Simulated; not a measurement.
Consider the following.

```yaml
crystal:
  lattice:
    - [-0.00336, 2.10082, 2.10558]
    - [2.10082, -0.00336, 2.10558]
    - [2.09746, 2.09746, 0.00000]
  atoms:
    - { symbol: Mg, position: [0.00000, 0.00000, 0.00000] }
    - { symbol: O, position: [0.50000, 0.50000, 0.50000] }
```

Calculation: r2SCAN, rigid bands (plane waves, PAW, scalar-relativistic). Condition of this run: uniaxial stress along [110] of 1 GPa (compression positive) (the target of the relaxation). Geometry: cell and atoms relaxed with r2SCAN, then loaded as said.

Question: Predict the hole conductivity mass (n e² τ/σ) at 300 K, by direction if it differs.

Answer: 2.3 mₑ along each of the cubic axes x, y and z. In the xy plane it differs by direction: lighter along the stress axis [110], heavier along [1-10].

Question: What conductivity effective mass do dilute electrons have at 300 K?

Answer: 0.37 mₑ.

Question: And the band gap?

Answer: 5.69 eV at this level; semilocal functionals usually fall short of the measured gap.

Rigid bands, one relaxation time for all states, no polarons. Spin-orbit coupling is left out.
